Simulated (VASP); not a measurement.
Al3Sc: energy against volume

Al3Sc (L1_2, Pm-3m, 16.874 Å³/atom and stress up to 0.12 GPa in the relaxed cell, cube axes along x, y and z) under an equal strain ε along all three axes. PBEsol in VASP (plane waves, PAW), 480 eV, 12×12×12 Γ-centred mesh, Methfessel-Paxton smearing 0.10 eV; ions are relaxed, or left where forces stay under 0.02 eV/Å, within the symmetry of each cell.

Here V stands for volume and E for E less E0.

| volume (Å³/atom) | E less E0 (meV/atom) | pressure (GPa) |
|---|---|---|
| 15.4002 | ? | ? |
| 15.8814 | 19.66 | 6.47 |
| 16.1257 | 11.08 | 4.73 |
| 16.3726 | 5.01 | 3.09 |
| 16.6219 | 1.36 | 1.55 |
| 16.8737 | 0.00 | 0.12 |
| 17.1281 | 0.83 | -1.22 |
| 17.3850 | 3.75 | -2.48 |
| 17.9065 | 15.46 | -4.74 |

### Question
Fit E against V with the third-order Birch-Murnaghan form, a cubic in V^(-2/3), and predict the withheld value at V = 15.4002.

### Answer
With u = V^(-2/3) - 0.153, the rows have u = 0.005273, 0.003671, 0.002092, 0.000537, -0.000994, -0.002503, -0.003990, -0.006897. Least squares gives E = 0.629 + 1103.47·u + 473721·u² + 282202·u³. Residuals (row less fit): -0.001, 0.002, -0.003, 0.002, 0.000, 0.000, 0.000, 0.000; standard error 0.002 (degrees of freedom: 4). Its minimum lies at u = -0.001166, so V0 = (0.151834)^(-3/2) = 16.90. There d²E/du² = 945500 and d³E/du³ = 1693000, so B0 = (4/9) × 16.90^(-7/3) × 945500 × 0.160218 = 91.8 GPa (the last factor turns the table's units into GPa), and B0' = 4 + (2/3) × 0.151834 × (1693000)/945500 = 4.2. B0' rests on the cubic coefficient alone. At the withheld row, u = 0.008553, so E = 0.629 + 1103.47 × 0.008553 + 473721 × 0.008553² + 282202 × 0.008553³ = 44.898 meV/atom. The calculation gives 44.83 meV/atom, 0.068 meV/atom below the prediction (0.2 % of the range of E in the table). The row lies outside the fitted rows, so this is an extrapolation. The scatter of the fitted rows lies at the last printed digit.

In a metal these values are sensitive to mesh and smearing; energies are taken to zero smearing, stresses follow the free energy. The runs aren't spin-polarised. Other structures, which can take over under pressure, weren't tried. The same form fitted to the pressure column gives B0' = 4.1; series where the two differ by over 0.4 aren't shown. Rows are the converged runs of the series near zero and its far end, less any whose ions stayed unrelaxed beside relaxed ones; series whose fitted rows scatter by over a few per cent of the range, as at a crossing or softening among them, aren't shown in this form.
